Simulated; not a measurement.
**A computed series for WC: response to strain**

Base system: WC (space group P-6m2, No. 187; a = 2.913 Å, c = 2.835 Å; relaxed with 0.1 eV smearing). Axes: x lies along a and z along c of the hexagonal cell.

Strains are applied to the cell and any free atomic positions relax.

Level of theory: plane-wave PAW DFT at the r2SCAN level (unnamed code 500 eV), without spin-orbit coupling.

Candidates:
(a) uniaxial strain ε_xx = +1.50 %
(b) uniaxial strain ε_xx = +1.00 %
(c) uniaxial strain ε_xx = +2.50 %
(d) uniaxial strain ε_xx = +2.00 %

Notes on the quantities. energy relative to the base: free energy F.

Question: Order them by energy relative to the base, highest first.

Answer: (c) uniaxial strain ε_xx = +2.50 % (+14 meV/atom), (d) uniaxial strain ε_xx = +2.00 % (+9.1 meV/atom), (a) uniaxial strain ε_xx = +1.50 % (+5.2 meV/atom), (b) uniaxial strain ε_xx = +1.00 % (+2.3 meV/atom)

Whether these cells are dynamically stable was not tested. All final runs are without spin polarisation.
